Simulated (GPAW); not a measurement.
## Short convergence ladders for NaBr (I4mm, 2 atoms in the cell)

```xyz
2
Lattice="0.0000 2.9701 2.9701 2.9701 0.0000 2.9701 2.9701 2.9701 0.0000" Properties=species:S:1:pos:R:3 pbc="T T T"
Na     0.0000     0.0000     0.0500
Br     2.9701     2.9701     2.9701
```

Base method: GPAW 25.7.0 with PBE, LCAO dzp, GPAW PAW datasets PBE (gpaw-data 1.0.1).

Base settings: mode = lcao; h = 0.18 Å; basis = dzp; xc = PBE; kpts = 3 3 3; mesh shift (steps) = 0 0 0; occupations.name = fermi-dirac; occupations.width = 0.02 eV; convergence.density = 1e-05 e/electron; symmetry.symmorphic = false.

Core times come from one kind of shared machine, to one figure; runs under 30 s give none.

**The k-point mesh**

Only quantities that move along the ladder and can be compared are tabulated.

```tsv
kpts	free energy less the last step's (meV/atom)	gap on the mesh (eV)	core time / last (rough)
2 2 2	182.09	4.077	0.05
3 3 3	13.02	4.149	0.07
5 5 5	-0.10	4.160	0.2
7 7 7	-0.06	4.160	0.4
9 9 9	-0.03	4.161	0.7
10 10 10	0.00	4.161	1
```

Coarsest kpts that holds the free energy within 2 meV/atom of the last step, with all finer ones: 5 5 5, at about 0.2 of the last step's time; the step before is off by 13 meV/atom.

**The SCF threshold**

Moved along: convergence.energy, convergence.eigenstates.

The mesh stays at the base's, so the ladder's end is converged at best in this setting alone.

Only quantities that move along the ladder and can be compared are tabulated; the gap is left out on so coarse a mesh.

| convergence.density | largest difference of a force vector from the last step's (eV/Å) | core time / last (rough) |
|---|---|---|
| 0.004 e/electron | 0.067 | 0.2 |
| 0.0004 e/electron | 0.001 | 0.2 |
| 4e-05 e/electron | 0.000 | 0.3 |
| 1e-05 e/electron | 0.000 | 0.3 |
| 1e-08 e/electron | 0.000 | 1 |

Coarsest convergence.density that holds the forces within 0.01 eV/Å of the last step, with all finer ones: 0.0004 e/electron, at about 0.2 of the last step's time; the step before is off by 0.067 eV/Å.

**The setting conv density**

Moved along: convergence.energy, convergence.eigenstates.

The mesh stays at the base's, so the ladder's end is converged at best in this setting alone.

Only quantities that move along the ladder and can be compared are tabulated; the gap is left out on so coarse a mesh.

```tsv
convergence.density	largest difference of a force vector from the last step's (eV/Å)	core time / last (rough)
0.01 e/electron	0.067	0.4
0.001 e/electron	0.004	0.4
0.0001 e/electron	0.000	0.6
1e-05 e/electron	0.000	0.6
1e-07 e/electron	0.000	1
```

Coarsest convergence.density that holds the forces within 0.01 eV/Å of the last step, with all finer ones: 0.001 e/electron, at about 0.4 of the last step's time; the step before is off by 0.067 eV/Å.

On the base run: the starting cell has typed, rounded lattice constants, without a prior relaxation at this level. Its lattice was rescaled by up to half a per cent. One atom was moved a little off its site on purpose. Values carry the incompleteness of an atom-centred basis.
